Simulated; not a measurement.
Consider this model of amorphous In$_{9}$Ga$_{9}$Zn$_{9}$O$_{35}$H$_{2}$.

```
CELL_PARAMETERS angstrom
      9.29932     0.23061     0.14509
      0.23061     9.34255    -0.13540
      0.14509    -0.13540     9.12480
ATOMIC_POSITIONS crystal
  In 0.15012 0.56761 0.60783
  In 0.28841 0.19012 0.52446
  In 0.98085 0.16517 0.73854
  In 0.22027 0.16100 0.18479
  In 0.82035 0.98427 0.07591
  In 0.64983 0.06611 0.66708
  In 0.57030 0.26154 0.27880
  In 0.90754 0.05903 0.35124
  In 0.57374 0.68286 0.45149
  Ga 0.87572 0.33079 0.15982
  Ga 0.33188 0.51847 0.29071
  Ga 0.13959 0.48486 0.04612
  Ga 0.33042 0.29080 0.83506
  Ga 0.66261 0.58184 0.12333
  Ga 0.30146 0.87608 0.73987
  Ga 0.88561 0.48573 0.80859
  Ga 0.94509 0.67129 0.25291
  Ga 0.47622 0.51573 0.71553
  Zn 0.63730 0.30184 0.91870
  Zn 0.64711 0.76710 0.81779
  Zn 0.20085 0.84630 0.43814
  Zn 0.48899 0.01784 0.98188
  Zn 0.87866 0.80848 0.58607
  Zn 0.80010 0.39754 0.53047
  Zn 0.48778 0.98237 0.37822
  Zn 0.37350 0.71768 0.99350
  Zn 0.00771 0.75932 0.88217
  O  0.49054 0.16084 0.81915
  O  0.79039 0.30037 0.75890
  O  0.71159 0.21224 0.09054
  O  0.43940 0.71158 0.76420
  O  0.61935 0.50279 0.57275
  O  0.34860 0.94688 0.55648
  O  0.47285 0.80283 0.28557
  O  0.31837 0.40578 0.66014
  O  0.53166 0.15897 0.48319
  O  0.68456 0.96442 0.88808
  O  0.98602 0.42299 0.61408
  O  0.58033 0.73374 0.03145
  O  0.29607 0.32701 0.33627
  O  0.87606 0.03535 0.58766
  O  0.30601 0.91962 0.94156
  O  0.44280 0.08969 0.18488
  O  0.47680 0.44163 0.89980
  O  0.94428 0.77646 0.08513
  O  0.83722 0.67835 0.76206
  O  0.07470 0.53679 0.86734
  O  0.98589 0.99491 0.89516
  O  0.52869 0.48051 0.23831
  O  0.75317 0.63835 0.29730
  O  0.14520 0.05403 0.37953
  O  0.79690 0.28701 0.35240
  O  0.31589 0.63897 0.45744
  O  0.20096 0.15932 0.73521
  O  0.01221 0.47699 0.20821
  O  0.23381 0.30791 0.01328
  O  0.25638 0.61709 0.13169
  O  0.01899 0.73998 0.42776
  O  0.13035 0.78194 0.70099
  O  0.79618 0.46596 0.01057
  O  0.00220 0.17143 0.13717
  O  0.66256 0.84752 0.57933
  H  0.07863 0.00718 0.94152
  H  0.52633 0.79772 0.18740
```

Method: PBE, scalar-relativistic without spin-orbit coupling (plane waves to 420 eV, PAW). Neutral PBE cell, which sets pressure and energy at the geometry relaxed on the zone centre alone: sampling: a 2×2×2 Γ-centred mesh; Fermi-Dirac width 0.02 eV; no spin polarisation. The usual formal charges leave 4 electrons over, so the level spacing at the Fermi energy parts defect or band states and needn't be the band gap.

The cell was made by melting and quenching with the CHGNet potential and then relaxed with DFT. O atoms were pushed apart under 1.9 Å during the dynamics, to hinder bonds among them. The hot cell started wider than the set density and was brought back towards it in steps. It is the lowest in DFT energy of 2 quenches. It is a model cell: composition and starting density were chosen by hand, and all elements were melted together. No dispersion term was used. Its density started from a set value of 5.89 and ended at 5.89 g/cm³. The quench (nominally 530 K/ps over its main leg) was far faster than any real one, so the model tends to hold more defects than a real film. One small periodic cell is one sample of the glass; other quenches scatter about these values. The volume was held where the preparation left it and the shape relaxed.

### Question
Give the pressure, the energy against reference phases and the spacing of the highest filled and lowest empty levels.

### Answer

The pressure on a 2×2×2 Γ-centred mesh is 5.06 GPa and the largest force and stress component on that mesh (the relaxation ran on the zone centre alone) is 0.27 eV/Å and 5.1 GPa. The energy relative to spinel ZnGa2O4 + bixbyite In2O3 + wurtzite ZnO + H2 gas + tetragonal indium (lowest mix at this level among the phases computed, not always the ambient ones) comes out as 0.183 eV/atom and the level spacing at the Fermi energy on a 2×2×2 Γ-centred mesh (PBE) is within the smearing (under twice its width).

### Question
At PBE and the zone centre, how localised are the states just below and above the Fermi level (participation number: the atoms over which a state spreads)?

### Answer
The highest filled state is spread over 23.2 atoms' worth, largest on In8, with weights by element (charge in smoothed Voronoi cells) O 0.49, In 0.34, Zn 0.08. The lowest empty state is spread over 22.5 atoms' worth, largest on In5, with weights by element (charge in smoothed Voronoi cells) O 0.50, In 0.38, Zn 0.07.

The spare electrons fill defect levels or the bottom of the conduction band, and the levels at the Fermi energy are partly filled.

Bonds are counted up to In-In 3.12 Å, In-Ga 2.90 Å, In-Zn 2.90 Å, In-O 2.88 Å, In-H 2.08 Å, Ga-Ga 2.68 Å, Ga-Zn 2.68 Å, Ga-O 2.26 Å, Ga-H 1.84 Å, Zn-Zn 2.68 Å, Zn-O 2.44 Å, Zn-H 1.84 Å, O-O 1.58 Å, O-H 1.16 Å, H-H 0.90 Å. Two cations that share two anions don't count as bonded, nor two that share one unless they lie closer than In-In 3.04 Å, In-Ga 2.82 Å, In-Zn 2.82 Å, Ga-Ga 2.61 Å, Ga-Zn 2.61 Å, Zn-Zn 2.61 Å.
